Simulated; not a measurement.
# Response to strain in SrO

Start from SrO in the rock salt structure (space group Fm-3m, No. 225; a = 5.1949 Å). Axes: x, y, z lie along the cube axes.

Strains are applied to the cell and any free atomic positions relax; under biaxial strain the out-of-plane vector relaxes too.

Calculations: PBE, PAW, 420 eV (no SOC).

Notes on the quantities. energy relative to the base: free energy F.

| biaxial strain, plane normal [111], relaxed out of plane (%) | energy relative to the base (meV/atom) |
|---|---|
| 0 | 0.0 |
| 0.42 | 0.3 |
| 0.83 | 1.3 |
| 1.25 | 2.9 |
| 1.67 | 5.2 |
| 2.08 | ? |
| 2.5 | 11.4 |

### Question
Fit ΔE = Aε² + Bε³ (ε in %) to the rows shown and predict the withheld row.

### Answer
Least squares on the printed values gives A = 1.92 and B = -0.037 meV/atom (largest residual 0.0 meV/atom); this predicts 8.0 meV/atom, and the run gives 8.0 meV/atom, in agreement.

Whether these cells are dynamically stable was not tested.
